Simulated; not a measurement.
**Effect of Mo on a Si site (antisite), symmetric start on MoSi2**

Consider a 15-atom supercell of MoSi₂ (space group I4/mmm, No. 139; a = 3.202 Å, c = 7.819 Å) at its relaxed geometry.

It is then changed as follows: a neutral Mo on a Si site (antisite), symmetric start, atoms relaxed at fixed cell.

Level of theory: r2SCAN, PAW, 500 eV (scalar-relativistic without spin-orbit coupling), earlier PAW set. Settings: 5×5×5 k-points, 0.05 eV Fermi–Dirac smearing.

The pressure goes from zero to 7.8 GPa and the energy gained by relaxation is 0.07 eV. The largest displacement of a host atom from its site in the perfect cell comes out as 0.04 Å and the mean distance from the defect site to its nearest host atoms goes up by 0.029 Å (2.58 Å → 2.60 Å).

In so small a cell the defect repeats every few ångströms: this is an ordered compound, not a dilute defect. The mesh was chosen for an insulator and is coarse for the gapless case. The defect started on the symmetric site and kept its symmetry, so it may sit on a saddle. The final runs are not spin-polarised. The defect cell is not spin-polarised.
